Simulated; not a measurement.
Structure of amorphous Si₂₄O₅₁Sc₂ (periodic cell):

```xyz
77
Lattice="10.9509 0.1066 0.3232 0.1066 10.1123 0.0358 0.3232 0.0358 10.4151" Properties=species:S:1:pos:R:3 pbc="T T T"
Si     5.2353     1.1418     5.0589
Si     1.2923     9.5509     6.2236
Si     8.5130     7.6136     4.3102
Si     7.0697     1.5434     8.1857
Si     1.6612     5.5528     0.7826
Si     9.4394     4.8111     4.0716
Si     5.5899     6.7927     4.7814
Si     3.2532     2.3729     3.1921
Si     1.1688     0.1780     3.0146
Si     6.9689     0.4562     0.6113
Si    10.8305     4.4503     9.6653
Si     1.2164     4.0521     4.8477
Si     3.2143     9.0421     8.4994
Si     1.0036     8.4916     0.6371
Si     6.8880     7.4549    10.4624
Si     5.6912     7.1187     7.9142
Si     8.1198     4.9681     1.1660
Si     4.0556     1.5976     7.8469
Si     7.7603     2.6327     5.6828
Si     9.6091     9.7246     2.1951
Si     7.7163    10.0078     5.7924
Si     1.1648     2.3544     7.4474
Si     5.4927     3.1417     1.1965
Si     4.7429     5.4486     9.9066
O      5.1823     5.6182     8.3352
O     10.4639     9.2859     0.8683
O      7.0411     7.4467     8.8161
O      2.1372     8.6745     9.6560
O      8.4990     1.2055     5.2847
O      9.5142     6.3312     4.8337
O     11.1558     8.4527     6.6764
O      7.7332     6.5149     0.7607
O      5.5263     2.0723     8.3749
O      1.5347     5.6206     5.2599
O      9.1479     8.3783     3.0277
O      4.2124     1.2361     3.8268
O      4.5418     8.1321     8.4669
O      8.2073     0.4761     1.6826
O      7.7741     1.1379     9.5935
O      5.9757     7.2234     6.3384
O      2.6345     3.4727     4.2712
O      4.3017     7.5839     4.1550
O      0.7206     3.2408     6.1431
O     10.9227     4.1531     4.1141
O      0.7623     6.9180     0.8510
O      7.1448     0.1525     7.3020
O      1.5452     9.9121     4.6285
O      8.4316     3.9214     4.9801
O      4.2418     3.2442     2.2487
O      2.6073     8.9314     6.9863
O      2.3303     5.3585     2.2280
O      7.8467     2.7244     7.3316
O      5.1761     6.5917     0.3912
O      8.5210     8.6194     5.5974
O      1.9615     1.5648     2.6090
O      9.3321     4.3742    10.3664
O     10.5024     0.5036     3.1098
O      6.1927     2.4747     5.2178
O      1.7479     9.1351     1.9725
O      4.2848     0.9832     6.3604
O      0.6073     4.4520     0.1793
O      6.3439     9.9741     4.8841
O      5.8226     1.5311     1.1017
O      3.5628     0.4375     8.8644
O      8.9899     5.0534     2.5545
O      6.8599     3.9814     1.5450
O      0.8250     0.8056     7.0398
O      5.0434     5.2675     4.6214
O      6.5707     8.9985     0.5354
O      5.2039     3.9366    10.3072
O      7.0426     7.0279     3.9872
O     10.8814     5.5979     8.4816
O      3.1520     5.6799    10.0419
O     11.1800     2.9749     8.9937
O      2.7741     2.6290     7.7525
Sc     3.2975     5.8952     3.8910
Sc    10.9990     6.5569     6.7745
```

These are PBE, scalar-relativistic without spin-orbit coupling (plane waves to 420 eV, PAW) values and carry that method's errors.

Preparation: random packing, a CHGNet melt and quench, and a DFT relaxation. O atoms were pushed apart under 1.9 Å during the dynamics, to hinder bonds among them. The hot cell started wider than the set density and was brought back towards it in steps. It is the lowest in DFT energy of 2 quenches. It is a model cell: composition and starting density were chosen by hand, and all elements were melted together. No dispersion term was used. Its density started from a set value of 2.28 and ended at 2.28 g/cm³. The simulated quench (nominally 320 K/ps over its main leg) is rapid and tends to freeze in more defects than a deposited or slowly cooled glass has. A cell of this size samples the disorder only roughly. The volume was held where the preparation left it and the shape relaxed, at a PBE pressure of -0.7 GPa (tension). Stress components on the final sampling reach 0.7 GPa.

Bonds are counted up to Si-Si 2.60 Å, Si-O 1.90 Å, Si-Sc 2.93 Å, O-O 1.58 Å, O-Sc 2.60 Å, Sc-Sc 3.41 Å. Two cations that share two anions don't count as bonded, nor two that share one unless they lie closer than Si-Si 2.38 Å, Si-Sc 2.85 Å, Sc-Sc 3.32 Å.

### Question
Give the coordination numbers, mean bond lengths and angles.

### Answer

The mean coordination of Si by anions comes out as 4.00 (24 with 4) and the mean coordination of O is 2.06 (48 with 2, 3 with 3). The mean coordination of Sc by anions comes out as 4.50 (1 with 4, 1 with 5) and the mean Si-O bond is 1.639 Å (spread 0.018 Å, 96 counted). The mean O-Sc bond comes out as 2.129 Å (spread 0.218 Å, 9 counted) and the bond angle at Si comes out as mean 109.5°, spread 4.4°. The bond angle at O is mean 134.4°, spread 18.2° and the bond angle at Sc is mean 105.6°, spread 23.9°.

### Question
Which atoms depart from the most common coordination of their element?

### Answer
O30 has 3 (Si6 1.70 Å, Si3 1.71 Å, Sc77 2.45 Å); O34 has 3 (Si12 1.65 Å, Sc77 2.08 Å, Sc76 2.25 Å); O41 has 3 (Si12 1.64 Å, Si8 1.66 Å, Sc76 2.54 Å). Sc has no most common coordination, as its two atoms differ: Sc76 has 5 and Sc77 has 4 (O31 1.90 Å, O72 1.96 Å, O34 2.08 Å, O30 2.45 Å).

### Question
List the pairs of like atoms that count as bonded by the rules above.

### Answer
There are none by these rules.

### Question
What Bader charges do the atoms carry, from a run on the zone centre alone?

### Answer
Means (range): Si +3.28 e (+3.24 to +3.29), O -1.62 e (-1.66 to -1.44), Sc +2.04 e (+2.02 to +2.07).
| atom | charge (e) |
|---|---|
| Si1 | +3.28 |
| Si2 | +3.28 |
| Si3 | +3.27 |
| Si4 | +3.27 |
| Si5 | +3.27 |
| Si6 | +3.28 |
| Si7 | +3.24 |
| Si8 | +3.29 |
| Si9 | +3.28 |
| Si10 | +3.28 |
| Si11 | +3.26 |
| Si12 | +3.27 |
| Si13 | +3.29 |
| Si14 | +3.28 |
| Si15 | +3.27 |
| Si16 | +3.28 |
| Si17 | +3.29 |
| Si18 | +3.28 |
| Si19 | +3.27 |
| Si20 | +3.28 |
| Si21 | +3.26 |
| Si22 | +3.28 |
| Si23 | +3.29 |
| Si24 | +3.27 |
| O25 | -1.64 |
| O26 | -1.64 |
| O27 | -1.64 |
| O28 | -1.65 |
| O29 | -1.64 |
| O30 | -1.63 |
| O31 | -1.44 |
| O32 | -1.64 |
| O33 | -1.64 |
| O34 | -1.51 |
| O35 | -1.65 |
| O36 | -1.64 |
| O37 | -1.66 |
| O38 | -1.64 |
| O39 | -1.63 |
| O40 | -1.65 |
| O41 | -1.64 |
| O42 | -1.45 |
| O43 | -1.66 |
| O44 | -1.64 |
| O45 | -1.65 |
| O46 | -1.64 |
| O47 | -1.65 |
| O48 | -1.65 |
| O49 | -1.64 |
| O50 | -1.65 |
| O51 | -1.52 |
| O52 | -1.63 |
| O53 | -1.64 |
| O54 | -1.64 |
| O55 | -1.63 |
| O56 | -1.64 |
| O57 | -1.63 |
| O58 | -1.64 |
| O59 | -1.64 |
| O60 | -1.65 |
| O61 | -1.64 |
| O62 | -1.64 |
| O63 | -1.64 |
| O64 | -1.65 |
| O65 | -1.64 |
| O66 | -1.64 |
| O67 | -1.65 |
| O68 | -1.46 |
| O69 | -1.64 |
| O70 | -1.64 |
| O71 | -1.64 |
| O72 | -1.48 |
| O73 | -1.65 |
| O74 | -1.63 |
| O75 | -1.64 |
| Sc76 | +2.02 |
| Sc77 | +2.07 |
